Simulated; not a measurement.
# TiO$_{2}$ (I4_1/amd): band-edge transport data

```
CELL_PARAMETERS angstrom
     -1.88479     1.88479     4.77659
      1.88479    -1.88479     4.77659
      1.88479     1.88479    -4.77659
ATOMIC_POSITIONS crystal
  Ti 0.00000 0.00000 0.00000
  Ti 0.75000 0.25000 0.50000
  O  0.95751 0.45751 0.50000
  O  0.20751 0.20751 0.00000
  O  0.79249 0.79249 0.00000
  O  0.54249 0.04249 0.50000
```

The numbers are results of PBEsol, rigid bands (plane waves, PAW, scalar-relativistic), not measurements. Geometry: cell and atoms relaxed with PBEsol.

| Item | Result |
|---|---|
| band gap | 2.11 eV |
| electron conductivity mass (300 K, dilute) | 0.42 (x), 0.42 (y), 4.1 (z) mₑ |
| hole conductivity mass (300 K, dilute) | 2.2 (x), 2.2 (y), 1.12 (z) mₑ |
| effective density of states N_c (300 K) | 2.0e19 cm⁻³ |
| effective density of states N_v (300 K) | 2.1e20 cm⁻³ |
| density-of-states mass, electrons | 0.87 mₑ |
| density-of-states mass, holes | 4.1 mₑ |
| Seebeck coefficient, n-type 1e19 cm⁻³, 300 K | -279 μV/K |
| best n-type power factor at 300 K for τ = 10 fs (best axis; densities from 1e16 to 1e21 cm⁻³ tried, whether or not they can be reached) | 7.8 μW/(cm·K²) at 1e20 cm⁻³ |
| Seebeck coefficient, p-type 1e19 cm⁻³, 300 K | 477 μV/K |
| best p-type power factor at 300 K for τ = 10 fs (best axis; densities from 1e16 to 1e21 cm⁻³ tried, whether or not they can be reached) | 24 μW/(cm·K²) at 3e20 cm⁻³ |

Rigid bands; masses and Seebeck coefficients take one relaxation time τ for all states and one kind of carrier; polarons and phonon drag are left out. Spin-orbit coupling is left out; where it splits the top of the valence band, N_v and the p-type Seebeck coefficient come out somewhat high without it.

TiO2 (I4_1/amd) is not the form stable at room temperature and pressure; it is a metastable, high-pressure, high- or low-temperature or hypothetical form.
